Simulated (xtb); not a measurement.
xtb 6.7.1, GFN2-xTB: Sn(NMe2)4 triplet (C[N](C)[Sn]([N](C)C)([N](C)C)[N](C)C), charge 0, multiplicity 3, 37 atoms. The geometry is a generated start, not checked to be a minimum at this level.

* **method**: GFN2-xTB
* **--acc**: 1 (default)
* **--etemp (K)**: 300 (default)
* **detailed input (--input)**: none: ANC optimiser, Lindh (1995) Hessian, microcycle=20, maxdispl=1.0, hlow=0.01 (default)
* **basis functions**: 82
* **valence electrons**: 80

Charge 0 and multiplicity 3 are set for this test and not shown to be the ground state. GFN-xTB has no spin term: --uhf 2 sets the occupations alone.

The structure is relaxed from this start with --opt LEVEL for the levels crude, sloppy, loose, lax, normal, tight, vtight, extreme, once each. Up to the end of the extreme run atoms move by at most 2.6 Å along an axis.

Question: Choose the cheapest level whose final energy lies within 20 meV of that of extreme.

Answer: normal: 93 cycles against 122, ending 2.2 meV above.

```
level    cycles  energy above the extreme run (meV)  gradient norm (eV/Å)
-------  ------  ----------------------------------  --------------------
crude        17                                 260                  0.41
sloppy       44                                  73                  0.11
loose        58                                  29                 0.089
lax          62                                  27                 0.076
normal       93                                 2.2                 0.049
tight       117                               0.055                0.0064
vtight      122                          under 0.01                0.0043
extreme     122                                   —                0.0043
```
